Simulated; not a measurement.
Bader charge (e) of the atoms of the slab's upper half, from the top down, for a constructed model of the (110) surface of bcc Ta, a layer of Os in place of the third plane (bottom of the slab: a bare face, its two planes held).

These are PBE (plane waves to 420 eV, PAW) values and carry that method's errors.

Slab: 6 atoms, 11.4 Å thick at the start; k 14x14x1, smearing 0.1 eV, dipole-corrected; 2 atoms held, the rest relaxed; held to the start's symmetry, so lower structures may exist; no spin, no spin-orbit, no U. In PBE it is, or lies within 0.01 eV a 1x1 cell of, the lowest of the 2 structures of its composition computed so far; larger cells were not tried.

```tsv
atom	depth (Å)	Bader charge (e)
Ta6	0.00	-0.09
Ta5	2.25	0.54
Os4	4.38	-0.93
```
